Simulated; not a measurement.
Coverage and cell size: O on the 1x1 (0001) surface of hexagonal WC (cut with top plane W), one adsorbate a cell, in each cell the lowest of the starts that converged. Energies against ½ O2(g), without dispersion, zero-point or thermal terms; small cells hold the layer to their symmetry. A negative adsorption energy means that the adsorbate is more stable on the surface than in its reference.

Host crystal: hexagonal WC, a metal or without a clear band gap (PBE).

Calculation: PBE (plane waves to 420 eV, PAW).

| area an adsorbate, end state | atoms | E_ads (eV) | height (Å) | Δ work function (eV) | rough cost |
|---|---|---|---|---|---|
| 7 Å², bonded to 3 W | 8 | ? | 1.21 | 2.01 | roughly 90 core-seconds |
| 15 Å², bonded to 3 W | 15 | -4.55 | 1.21 | 0.51 | roughly 6 core-minutes |
| 30 Å², bonded to 3 W | 29 | -4.55 | 1.21 | ? | roughly 6 core-minutes |

### Question
Complete the blanks.

### Answer

- 7 Å², bonded to 3 W, E_ads (eV): -4.43
- 30 Å², bonded to 3 W, Δ work function (eV): 0.14
